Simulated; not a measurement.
CdS, response to strain

The reference is CdS in the zinc blende structure (space group F-43m, No. 216; a = 5.9267 Å). Axes: x, y, z lie along the cube axes.

Strains are applied to the cell and any free atomic positions relax.

The values are results of PBE, without spin-orbit coupling, not measurements.

Notes on the quantities. pressure: mean of the normal stresses, compression positive; energy relative to the base: free energy F.

```json
[
 {"change": "base", "pressure": "0.00 GPa", "band gap": "1.04 eV", "energy relative to the base": "0 meV/atom", "shortest interatomic distance": "2.566 Å"},
 {"change": "tensor shear ε_xy = +0.86 %", "pressure": "0.00 GPa", "band gap": "1.01 eV", "energy relative to the base": "[?]", "shortest interatomic distance": "2.564 Å"},
 {"change": "tensor shear ε_xy = +1.71 %", "pressure": "-0.01 GPa", "band gap": "0.97 eV", "energy relative to the base": "+2.4 meV/atom", "shortest interatomic distance": "2.562 Å"},
 {"change": "tensor shear ε_xy = +1.14 %", "pressure": "-0.01 GPa", "band gap": "[?]", "energy relative to the base": "+1.1 meV/atom", "shortest interatomic distance": "2.563 Å"},
 {"change": "tensor shear ε_xy = +0.57 %", "pressure": "0.00 GPa", "band gap": "1.02 eV", "energy relative to the base": "+0.3 meV/atom", "shortest interatomic distance": "2.565 Å"},
 {"change": "tensor shear ε_xy = +2.00 %", "pressure": "-0.02 GPa", "band gap": "0.96 eV", "energy relative to the base": "+3.3 meV/atom", "shortest interatomic distance": "2.561 Å"},
 {"change": "tensor shear ε_xy = +0.29 %", "pressure": "0.00 GPa", "band gap": "1.03 eV", "energy relative to the base": "+0.1 meV/atom", "shortest interatomic distance": "2.565 Å"},
 {"change": "tensor shear ε_xy = +1.43 %", "pressure": "-0.01 GPa", "band gap": "[?]", "energy relative to the base": "+1.7 meV/atom", "shortest interatomic distance": "2.562 Å"}
]
```

**Question.** Some entries are withheld; estimate them.

**Answer.** 
- tensor shear ε_xy = +0.86 %, energy relative to the base: +0.6 meV/atom
- tensor shear ε_xy = +1.14 %, band gap: 1.00 eV
- tensor shear ε_xy = +1.43 %, band gap: 0.98 eV

No phonon test of stability was made.
